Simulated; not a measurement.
Step 1 of the relaxation of Al vacancy + H interstitial + H interstitial in fcc Al, charge 0: positions (Å) and forces (eV/Å). All values below come from PBE, PAW (plane waves to 420 eV). 4×4×4 shifted k-points, no spin polarisation. The relaxation began from host sites. No random moves were made, so the site's symmetry is held. Other starts of this defect can end lower.

```
109
Lattice="12.1259 0.0000 0.0000 0.0000 12.1259 0.0000 0.0000 0.0000 12.1259" Properties=species:S:1:pos:R:3:forces:R:3 pbc="T T T"
Al     0.0000     2.0210     2.0210    0.0000   -0.0561   -0.0561
Al     2.0210     0.0000     2.0210   -0.1635    0.0000   -0.1824
Al     2.0210     2.0210     0.0000   -0.1635   -0.1824    0.0000
Al     0.0000     0.0000     4.0420    0.0000    0.0000   -0.0576
Al     0.0000     2.0210     6.0629    0.0000    0.0035    0.0000
Al     2.0210     0.0000     6.0629    0.0049    0.0000    0.0000
Al     2.0210     2.0210     4.0420    0.0082    0.0069    0.0148
Al     0.0000     0.0000     8.0839    0.0000    0.0000    0.0576
Al     0.0000     2.0210    10.1049    0.0000   -0.0561    0.0561
Al     2.0210     0.0000    10.1049   -0.1635    0.0000    0.1824
Al     2.0210     2.0210     8.0839    0.0082    0.0069   -0.0148
Al     0.0000     4.0420     0.0000    0.0000   -0.0576    0.0000
Al     0.0000     6.0629     2.0210    0.0000    0.0000    0.0035
Al     2.0210     4.0420     2.0210    0.0082    0.0148    0.0069
Al     2.0210     6.0629     0.0000    0.0049    0.0000    0.0000
Al     0.0000     4.0420     4.0420    0.0000   -0.0228   -0.0228
Al     0.0000     6.0629     6.0629    0.0000    0.0000    0.0000
Al     2.0210     4.0420     6.0629   -0.0046   -0.0143    0.0000
Al     2.0210     6.0629     4.0420   -0.0046    0.0000   -0.0143
Al     0.0000     4.0420     8.0839    0.0000   -0.0228    0.0228
Al     0.0000     6.0629    10.1049    0.0000    0.0000   -0.0035
Al     2.0210     4.0420    10.1049    0.0082    0.0148   -0.0069
Al     2.0210     6.0629     8.0839   -0.0046    0.0000    0.0143
Al     0.0000     8.0839     0.0000    0.0000    0.0576    0.0000
Al     0.0000    10.1049     2.0210    0.0000    0.0561   -0.0561
Al     2.0210     8.0839     2.0210    0.0082   -0.0148    0.0069
Al     2.0210    10.1049     0.0000   -0.1635    0.1824    0.0000
Al     0.0000     8.0839     4.0420    0.0000    0.0228   -0.0228
Al     0.0000    10.1049     6.0629    0.0000   -0.0035    0.0000
Al     2.0210     8.0839     6.0629   -0.0046    0.0143    0.0000
Al     2.0210    10.1049     4.0420    0.0082   -0.0069    0.0148
Al     0.0000     8.0839     8.0839    0.0000    0.0228    0.0228
Al     0.0000    10.1049    10.1049    0.0000    0.0561    0.0561
Al     2.0210     8.0839    10.1049    0.0082   -0.0148   -0.0069
Al     2.0210    10.1049     8.0839    0.0082   -0.0069   -0.0148
Al     4.0420     0.0000     0.0000    0.2168    0.0000    0.0000
Al     4.0420     2.0210     2.0210   -0.0266   -0.0403   -0.0403
Al     6.0629     0.0000     2.0210    0.0000    0.0000   -0.0117
Al     6.0629     2.0210     0.0000    0.0000   -0.0117    0.0000
Al     4.0420     0.0000     4.0420   -0.0044    0.0000   -0.0005
Al     4.0420     2.0210     6.0629   -0.0068   -0.0045    0.0000
Al     6.0629     0.0000     6.0629    0.0000    0.0000    0.0000
Al     6.0629     2.0210     4.0420    0.0000    0.0082    0.0115
Al     4.0420     0.0000     8.0839   -0.0044    0.0000    0.0005
Al     4.0420     2.0210    10.1049   -0.0266   -0.0403    0.0403
Al     6.0629     0.0000    10.1049    0.0000    0.0000    0.0117
Al     6.0629     2.0210     8.0839    0.0000    0.0082   -0.0115
Al     4.0420     4.0420     0.0000   -0.0044   -0.0005    0.0000
Al     4.0420     6.0629     2.0210   -0.0068    0.0000   -0.0045
Al     6.0629     4.0420     2.0210    0.0000    0.0115    0.0082
Al     6.0629     6.0629     0.0000    0.0000    0.0000    0.0000
Al     4.0420     4.0420     4.0420    0.0070    0.0022    0.0022
Al     4.0420     6.0629     6.0629    0.0091    0.0000    0.0000
Al     6.0629     4.0420     6.0629    0.0000   -0.0101    0.0000
Al     6.0629     6.0629     4.0420    0.0000    0.0000   -0.0101
Al     4.0420     4.0420     8.0839    0.0070    0.0022   -0.0022
Al     4.0420     6.0629    10.1049   -0.0068    0.0000    0.0045
Al     6.0629     4.0420    10.1049    0.0000    0.0115   -0.0082
Al     6.0629     6.0629     8.0839    0.0000    0.0000    0.0101
Al     4.0420     8.0839     0.0000   -0.0044    0.0005    0.0000
Al     4.0420    10.1049     2.0210   -0.0266    0.0403   -0.0403
Al     6.0629     8.0839     2.0210    0.0000   -0.0115    0.0082
Al     6.0629    10.1049     0.0000    0.0000    0.0117    0.0000
Al     4.0420     8.0839     4.0420    0.0070   -0.0022    0.0022
Al     4.0420    10.1049     6.0629   -0.0068    0.0045    0.0000
Al     6.0629     8.0839     6.0629    0.0000    0.0101    0.0000
Al     6.0629    10.1049     4.0420    0.0000   -0.0082    0.0115
Al     4.0420     8.0839     8.0839    0.0070   -0.0022   -0.0022
Al     4.0420    10.1049    10.1049   -0.0266    0.0403    0.0403
Al     6.0629     8.0839    10.1049    0.0000   -0.0115   -0.0082
Al     6.0629    10.1049     8.0839    0.0000   -0.0082   -0.0115
Al     8.0839     0.0000     0.0000   -0.2168    0.0000    0.0000
Al     8.0839     2.0210     2.0210    0.0266   -0.0403   -0.0403
Al    10.1049     0.0000     2.0210    0.1635    0.0000   -0.1824
Al    10.1049     2.0210     0.0000    0.1635   -0.1824    0.0000
Al     8.0839     0.0000     4.0420    0.0044    0.0000   -0.0005
Al     8.0839     2.0210     6.0629    0.0068   -0.0045    0.0000
Al    10.1049     0.0000     6.0629   -0.0049    0.0000    0.0000
Al    10.1049     2.0210     4.0420   -0.0082    0.0069    0.0148
Al     8.0839     0.0000     8.0839    0.0044    0.0000    0.0005
Al     8.0839     2.0210    10.1049    0.0266   -0.0403    0.0403
Al    10.1049     0.0000    10.1049    0.1635    0.0000    0.1824
Al    10.1049     2.0210     8.0839   -0.0082    0.0069   -0.0148
Al     8.0839     4.0420     0.0000    0.0044   -0.0005    0.0000
Al     8.0839     6.0629     2.0210    0.0068    0.0000   -0.0045
Al    10.1049     4.0420     2.0210   -0.0082    0.0148    0.0069
Al    10.1049     6.0629     0.0000   -0.0049    0.0000    0.0000
Al     8.0839     4.0420     4.0420   -0.0070    0.0022    0.0022
Al     8.0839     6.0629     6.0629   -0.0091    0.0000    0.0000
Al    10.1049     4.0420     6.0629    0.0046   -0.0143    0.0000
Al    10.1049     6.0629     4.0420    0.0046    0.0000   -0.0143
Al     8.0839     4.0420     8.0839   -0.0070    0.0022   -0.0022
Al     8.0839     6.0629    10.1049    0.0068    0.0000    0.0045
Al    10.1049     4.0420    10.1049   -0.0082    0.0148   -0.0069
Al    10.1049     6.0629     8.0839    0.0046    0.0000    0.0143
Al     8.0839     8.0839     0.0000    0.0044    0.0005    0.0000
Al     8.0839    10.1049     2.0210    0.0266    0.0403   -0.0403
Al    10.1049     8.0839     2.0210   -0.0082   -0.0148    0.0069
Al    10.1049    10.1049     0.0000    0.1635    0.1824    0.0000
Al     8.0839     8.0839     4.0420   -0.0070   -0.0022    0.0022
Al     8.0839    10.1049     6.0629    0.0068    0.0045    0.0000
Al    10.1049     8.0839     6.0629    0.0046    0.0143    0.0000
Al    10.1049    10.1049     4.0420   -0.0082   -0.0069    0.0148
Al     8.0839     8.0839     8.0839   -0.0070   -0.0022   -0.0022
Al     8.0839    10.1049    10.1049    0.0266    0.0403    0.0403
Al    10.1049     8.0839    10.1049   -0.0082   -0.0148   -0.0069
Al    10.1049    10.1049     8.0839   -0.0082   -0.0069   -0.0148
H      1.5157     0.0000     0.0000   -0.0086    0.0000    0.0000
H     -1.5157     0.0000     0.0000    0.0086    0.0000    0.0000
```

The cell's energy here lies 0.085 eV above the relaxed end, reached after 3 steps.
